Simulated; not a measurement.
DFT, PBE, plane waves, the program's default PAW files: fcc Cu, atoms displaced (Cu40), 40 atoms. Basis and mesh were picked for this test and aren't claimed converged.

Input:
```yaml
crystal:
  lattice:
    - [3.615, 0.0, 0.0]
    - [0.0, 3.615, 0.0]
    - [0.0, 0.0, 36.15]
  atoms:
    - { symbol: Cu, position: [0.002654, 0.992126, 0.999452] }
    - { symbol: Cu, position: [0.013619, 0.501423, 0.049499] }
    - { symbol: Cu, position: [0.498089, 0.008908, 0.049723] }
    - { symbol: Cu, position: [0.501783, 0.494709, 0.000361] }
    - { symbol: Cu, position: [0.004496, 0.989266, 0.101323] }
    - { symbol: Cu, position: [0.011362, 0.486854, 0.151551] }
    - { symbol: Cu, position: [0.500151, 0.997628, 0.150493] }
... (30 lines of coordinates left out) ...
    - { symbol: Cu, position: [0.996276, 0.503902, 0.9507] }
    - { symbol: Cu, position: [0.487357, 0.986052, 0.950523] }
    - { symbol: Cu, position: [0.483058, 0.507733, 0.898239] }
kpoints:
  mp_grid: { grid: [8, 8, 1] }
hamiltonian:
  xc: pbe
  pseudopotentials: { kind: paw }
scf:
  occupations: { method: fermi_dirac, width: 0.1 }
output:
  forces: true
```

The program reports k-points after symmetry: 34, bands at the start: 420, electrons: 760, plane waves at Γ: 9193, cutoff (eV): 420, FFT grid: 25×25×243, symmetry operations: 1.

Hardware: AMD EPYC (Zen 5), 96 cores on 1 socket, no SMT, 12 L3 cache groups.

Times are wall-clock medians of two to five runs, from launch to exit, with nothing else on the machine. Unless noted, each process is bound to its own block of adjacent cores. The build: release build for x86-64 with AVX-512, one process with threads; another build can shift the numbers. Scratch files lie in a memory file system.

Started as
```bash
OMP_NUM_THREADS=88 DFT_TIMINGS=1 dft run --backend cpu --threads 88 --max-ram 200GiB --events-out run.ndjson --runs-dir run.runs --progress --plain run.yaml
```
(88 threads, scf.mixing.preconditioner = auto (default)) it takes 12 s and 8 SCF iterations.

Problem. Estimate the wall time with scf.mixing.preconditioner = none.

Solution. About 23 s (2 runs within 3 %): 2.0× as long. The largest move is in band solves (diag): 9.8 s to 21 s. The band solves carry the change: the iterations make 233711 against 426623 applications of H to a band, at 0.042 against 0.048 ms of diag time each. As resolved by the program: preconditioner Kerker against none. SCF iterations go from 8 to 24; applications of H to a band go from 235551 to 428449. Change in the result: energy under 0.001 meV/atom, forces (largest component) 0.017 meV/Å.
